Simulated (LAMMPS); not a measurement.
Consider a melt made from CdTe (zinc blende), 216 atoms, at 740 K and 0 GPa, brought to that temperature within a few picoseconds in molecular dynamics.

Computed with classical MD, pair style bop, file CdZnTe_v2.bop.table; code LAMMPS.

```
angle (°)  probability per degree, Cd-Cd-Te  probability per degree, Te-Cd-Te  probability per degree, Cd-Te-Cd
---------  --------------------------------  --------------------------------  --------------------------------
43.50                                0.0000                            0.0000                            0.0000
46.50                                0.0001                            0.0000                            0.0000
49.50                                0.0021                            0.0001                            0.0004
52.50                                0.0067                            0.0003                            0.0012
55.50                                0.0106                            0.0006                            0.0027
58.50                                0.0105                            0.0008                            0.0027
61.50                                0.0085                            0.0007                            0.0032
64.50                                0.0058                            0.0007                            0.0031
67.50                                0.0062                            0.0005                            0.0037
70.50                                0.0062                            0.0007                            0.0044
73.50                                0.0109                            0.0012                            0.0045
76.50                                0.0114                            0.0019                            0.0059
79.50                                0.0164                            0.0050                            0.0076
82.50                                0.0163                            0.0061                            0.0086
85.50                                0.0187                            0.0093                            0.0092
88.50                                0.0171                            0.0127                            0.0119
91.50                                0.0168                            0.0171                            0.0129
94.50                                0.0132                            0.0204                            0.0141
97.50                                0.0137                            0.0239                            0.0154
100.5                                0.0101                            0.0232                            0.0167
103.5                                0.0094                            0.0233                            0.0168
106.5                                0.0094                            0.0238                            0.0167
109.5                                0.0088                            0.0236                            0.0196
112.5                                0.0071                            0.0214                            0.0164
115.5                                0.0071                            0.0197                            0.0163
118.5                                0.0075                            0.0162                            0.0150
121.5                                0.0068                            0.0149                            0.0129
124.5                                0.0059                            0.0108                            0.0110
127.5                                0.0055                            0.0099                            0.0103
130.5                                0.0059                            0.0083                            0.0095
133.5                                0.0041                            0.0073                            0.0080
136.5                                0.0050                            0.0047                            0.0077
139.5                                0.0044                            0.0046                            0.0059
142.5                                0.0054                            0.0041                            0.0054
145.5                                0.0046                            0.0034                            0.0045
148.5                                0.0048                            0.0026                            0.0041
151.5                                0.0051                            0.0018                            0.0038
154.5                                0.0044                            0.0019                            0.0032
157.5                                0.0044                            0.0011                            0.0034
160.5                                0.0038                            0.0015                            0.0037
163.5                                0.0038                            0.0010                            0.0031
166.5                                0.0028                            0.0006                            0.0027
169.5                                0.0025                            0.0008                            0.0024
172.5                                0.0017                            0.0006                            0.0014
175.5                                0.0012                            0.0002                            0.0011
178.5                                0.0003                            0.0001                            0.0002
```

Read from the full data:
- state found: slow or partial motion within 30 ps, no clear phase
- most common Cd-Cd-Te angle: in the 3° bin centred on 85.5° (mean of all 100°)
- most common Te-Cd-Te angles: a flat top over the 3° bins centred on 97.5° to 109.5°, equal within noise (mean of all 109°)
- most common Cd-Te-Cd angle: in the 3° bin centred on 109.5° (mean of all 110°)

Caution: enthalpy drifts during the constant-pressure average: a transition or slow ageing; fluctuation values are void.
